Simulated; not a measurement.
Step 11 of a relaxation of a melt-quenched model of amorphous Si₂₀O₃₂C₆H₁₆. It is a model cell: composition and starting density were chosen by hand, and all elements were melted together.

```yaml
crystal:
  lattice:
    - [10.33049, 0.00000, 0.00000]
    - [0.00000, 10.33049, 0.00000]
    - [0.00000, 0.00000, 10.33049]
  atoms:
    - { symbol: Si, position: [0.35152, 0.17971, 0.39593] }
    - { symbol: Si, position: [0.82891, 0.94230, 0.94747] }
    - { symbol: Si, position: [0.33109, 0.32243, 0.17084] }
    - { symbol: Si, position: [0.61248, 0.76074, 0.87770] }
    - { symbol: Si, position: [0.83902, 0.38468, 0.39252] }
    - { symbol: Si, position: [0.23299, 0.80507, 0.12397] }
    - { symbol: Si, position: [0.05676, 0.17227, 0.49775] }
    - { symbol: Si, position: [0.64869, 0.05890, 0.77553] }
    - { symbol: Si, position: [0.30548, 0.07913, 0.01249] }
    - { symbol: Si, position: [0.96414, 0.72030, 0.06292] }
    - { symbol: Si, position: [0.57833, 0.24735, 0.08910] }
    - { symbol: Si, position: [0.55880, 0.68518, 0.17759] }
    - { symbol: Si, position: [0.19308, 0.52922, 0.01277] }
    - { symbol: Si, position: [0.87678, 0.34524, 0.07971] }
    - { symbol: Si, position: [0.96546, 0.94134, 0.49482] }
    - { symbol: Si, position: [0.15245, 0.81274, 0.69050] }
    - { symbol: Si, position: [0.03347, 0.16449, 0.88847] }
    - { symbol: Si, position: [0.53685, 0.96201, 0.50997] }
    - { symbol: Si, position: [0.38017, 0.80162, 0.69356] }
    - { symbol: Si, position: [0.85077, 0.68461, 0.34545] }
    - { symbol: O, position: [0.69508, 0.65760, 0.79551] }
    - { symbol: O, position: [0.88823, 0.34769, 0.23306] }
    - { symbol: O, position: [0.05806, 0.26428, 0.76492] }
    - { symbol: O, position: [0.90497, 0.55018, 0.40535] }
    - { symbol: O, position: [0.47071, 0.82918, 0.56763] }
    - { symbol: O, position: [0.27246, 0.91719, 0.72407] }
    - { symbol: O, position: [0.08410, 0.85218, 0.55666] }
    - { symbol: O, position: [0.83987, 0.97559, 0.58733] }
    - { symbol: O, position: [0.27870, 0.17773, 0.13486] }
    - { symbol: O, position: [0.88260, 0.69608, 0.19134] }
    - { symbol: O, position: [0.60618, 0.74770, 0.03271] }
    - { symbol: O, position: [0.96209, 0.28907, 0.45997] }
    - { symbol: O, position: [0.89520, 0.82793, 0.40264] }
    - { symbol: O, position: [0.17901, 0.09960, 0.92039] }
    - { symbol: O, position: [0.55501, 0.24221, 0.24577] }
    - { symbol: O, position: [0.42047, 0.04951, 0.44572] }
    - { symbol: O, position: [0.31097, 0.92994, 0.06558] }
    - { symbol: O, position: [0.52734, 0.12844, 0.85030] }
    - { symbol: O, position: [0.78785, 0.13021, 0.79428] }
    - { symbol: O, position: [0.87411, 0.79300, 0.95606] }
    - { symbol: O, position: [0.98678, 0.25250, 0.01405] }
    - { symbol: O, position: [0.26731, 0.66724, 0.04980] }
    - { symbol: O, position: [0.89895, 0.48538, 0.00791] }
    - { symbol: O, position: [0.19789, 0.18473, 0.41046] }
    - { symbol: O, position: [0.22347, 0.42854, 0.13219] }
    - { symbol: O, position: [0.68163, 0.91265, 0.85191] }
    - { symbol: O, position: [0.59115, 0.04667, 0.63168] }
    - { symbol: O, position: [0.07839, 0.82679, 0.09792] }
    - { symbol: O, position: [0.72034, 0.29731, 0.04342] }
    - { symbol: O, position: [0.26458, 0.69142, 0.67203] }
    - { symbol: O, position: [0.46746, 0.78120, 0.82164] }
    - { symbol: O, position: [0.26729, 0.47223, 0.88459] }
    - { symbol: C, position: [0.13559, 0.22147, 0.65935] }
    - { symbol: C, position: [0.90707, 0.05144, 0.84284] }
    - { symbol: C, position: [0.43928, 0.30028, 0.30904] }
    - { symbol: C, position: [0.64655, 0.54448, 0.72957] }
    - { symbol: C, position: [0.01329, 0.56370, 0.98649] }
    - { symbol: C, position: [0.49371, 0.11282, 0.98366] }
    - { symbol: H, position: [0.20779, 0.14846, 0.68920] }
    - { symbol: H, position: [0.76331, 0.98059, 0.07180] }
    - { symbol: H, position: [0.26698, 0.52468, 0.80626] }
    - { symbol: H, position: [0.45537, 0.35454, 0.06648] }
    - { symbol: H, position: [0.58134, 0.48827, 0.79210] }
    - { symbol: H, position: [0.60149, 0.54291, 0.15170] }
    - { symbol: H, position: [0.73013, 0.48481, 0.70325] }
    - { symbol: H, position: [0.53310, 0.02046, 0.02169] }
    - { symbol: H, position: [0.70305, 0.68912, 0.34338] }
    - { symbol: H, position: [0.59594, 0.57228, 0.64025] }
    - { symbol: H, position: [0.01461, 0.58381, 0.88100] }
    - { symbol: H, position: [0.26134, 0.79559, 0.26340] }
    - { symbol: H, position: [0.19046, 0.30701, 0.62554] }
    - { symbol: H, position: [0.84938, 0.05238, 0.63650] }
    - { symbol: H, position: [0.06129, 0.78276, 0.79531] }
    - { symbol: H, position: [0.63323, 0.92963, 0.41135] }
```

All values below come from PBE, scalar-relativistic without spin-orbit coupling (plane waves to 420 eV, PAW). Sampling: the zone centre alone; Fermi-Dirac width 0.02 eV; no spin polarisation.

Predict the force on each atom.


| atom | Fx | Fy | Fz |
|---|---|---|---|
| Si1 | 0.26 | -0.02 | -0.15 |
| Si2 | -0.10 | 0.19 | 0.06 |
| Si3 | 0.16 | 0.06 | 0.14 |
| Si4 | 0.09 | 0.24 | 0.02 |
| Si5 | 0.01 | 0.00 | -0.13 |
| Si6 | -0.04 | -0.09 | 0.03 |
| Si7 | 0.14 | 0.05 | -0.06 |
| Si8 | -0.13 | 0.13 | 0.08 |
| Si9 | -0.04 | 0.08 | 0.26 |
| Si10 | 0.20 | 0.17 | 0.19 |
| Si11 | 0.03 | 0.15 | -0.29 |
| Si12 | 0.03 | 0.01 | -0.02 |
| Si13 | -0.09 | 0.10 | -0.14 |
| Si14 | -0.11 | -0.07 | 0.09 |
| Si15 | -0.61 | -0.30 | -0.15 |
| Si16 | -0.03 | -0.07 | -0.04 |
| Si17 | -0.12 | 0.27 | -0.13 |
| Si18 | 0.04 | -0.07 | -0.05 |
| Si19 | 0.02 | 0.16 | 0.03 |
| Si20 | 0.12 | 0.10 | 0.25 |
| O21 | -0.06 | -0.06 | 0.00 |
| O22 | 0.04 | 0.18 | 0.11 |
| O23 | 0.05 | -0.14 | 0.11 |
| O24 | -0.04 | 0.10 | -0.06 |
| O25 | 0.05 | -0.09 | 0.05 |
| O26 | 0.03 | 0.04 | -0.04 |
| O27 | -0.09 | 0.10 | 0.17 |
| O28 | 0.08 | -1.39 | -1.13 |
| O29 | -0.03 | 0.06 | -0.39 |
| O30 | -0.29 | -0.29 | 0.00 |
| O31 | -0.08 | -0.13 | -0.06 |
| O32 | -0.12 | 0.09 | -0.10 |
| O33 | 0.40 | 0.20 | 0.00 |
| O34 | 0.11 | -0.11 | -0.09 |
| O35 | 0.01 | 0.09 | 0.31 |
| O36 | -0.26 | 0.21 | -0.03 |
| O37 | 0.02 | -0.12 | -0.12 |
| O38 | 0.08 | -0.09 | -0.04 |
| O39 | -0.05 | 0.06 | -0.01 |
| O40 | 0.03 | -0.10 | -0.04 |
| O41 | 0.05 | -0.17 | -0.03 |
| O42 | -0.04 | 0.14 | -0.01 |
| O43 | 0.05 | 0.10 | -0.11 |
| O44 | 0.19 | -0.07 | 0.06 |
| O45 | 0.15 | -0.05 | 0.26 |
| O46 | -0.05 | -0.02 | 0.05 |
| O47 | 0.11 | -0.02 | 0.01 |
| O48 | -0.06 | -0.05 | -0.10 |
| O49 | -0.16 | -0.18 | 0.01 |
| O50 | -0.03 | 0.02 | 0.01 |
| O51 | -0.04 | -0.30 | -0.03 |
| O52 | 0.07 | -0.15 | 0.14 |
| C53 | 0.00 | -0.05 | 0.12 |
| C54 | 0.19 | 0.05 | 0.06 |
| C55 | -0.34 | -0.31 | -0.09 |
| C56 | 0.05 | 0.02 | -0.01 |
| C57 | 0.03 | 0.01 | -0.06 |
| C58 | -0.05 | 0.03 | 0.07 |
| H59 | -0.05 | 0.02 | 0.00 |
| H60 | 0.06 | 0.01 | -0.03 |
| H61 | -0.04 | 0.07 | -0.05 |
| H62 | -0.07 | -0.05 | 0.11 |
| H63 | 0.01 | 0.00 | -0.01 |
| H64 | -0.02 | 0.07 | 0.03 |
| H65 | 0.00 | 0.00 | 0.01 |
| H66 | 0.02 | 0.04 | 0.00 |
| H67 | 0.00 | -0.01 | 0.00 |
| H68 | 0.00 | 0.00 | 0.00 |
| H69 | -0.01 | 0.01 | 0.05 |
| H70 | 0.02 | 0.00 | 0.02 |
| H71 | 0.00 | 0.02 | -0.05 |
| H72 | 0.26 | 1.12 | 0.91 |
| H73 | 0.01 | 0.02 | 0.00 |
| H74 | 0.00 | 0.01 | 0.02 |
(forces in eV/Å)
